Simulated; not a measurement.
**BN: response to strain**

Consider BN in the wurtzite structure (space group P6_3mc, No. 186).

```xyz
4
Lattice="2.5545 0.0000 0.0000 -1.2773 2.2123 0.0000 0.0000 0.0000 4.2246" Properties=species:S:1:pos:R:3 pbc="T T T"
B      0.0000     1.4749     0.0008
B      1.2773     0.7374     2.1131
N      0.0000     1.4749     1.5834
N      1.2773     0.7374     3.6957
```

Cartesian axes are those of the cell as printed.

Strains are applied to the cell and any free atomic positions relax.

Level of theory: Kohn–Sham DFT with the PBE functional, run with PAW and 420 eV plane waves, spin-orbit coupling left out.

Candidates:
(a) uniaxial strain ε_xx = +1.20 %
(b) uniaxial strain ε_xx = +2.40 %
(c) uniaxial strain ε_xx = +0.60 %
(d) uniaxial strain ε_xx = +1.80 %
(e) uniaxial strain ε_xx = +3.00 %

Base values:

```
Quantity              Result
-------------------  -------
Smallest direct gap  8.23 eV
```

### Question
Order them by smallest direct gap, lowest first.

### Answer
(e) uniaxial strain ε_xx = +3.00 % (7.79 eV), (b) uniaxial strain ε_xx = +2.40 % (7.90 eV), (d) uniaxial strain ε_xx = +1.80 % (8.01 eV), (a) uniaxial strain ε_xx = +1.20 % (8.12 eV), (c) uniaxial strain ε_xx = +0.60 % (8.18 eV)

No phonon test of stability was made.
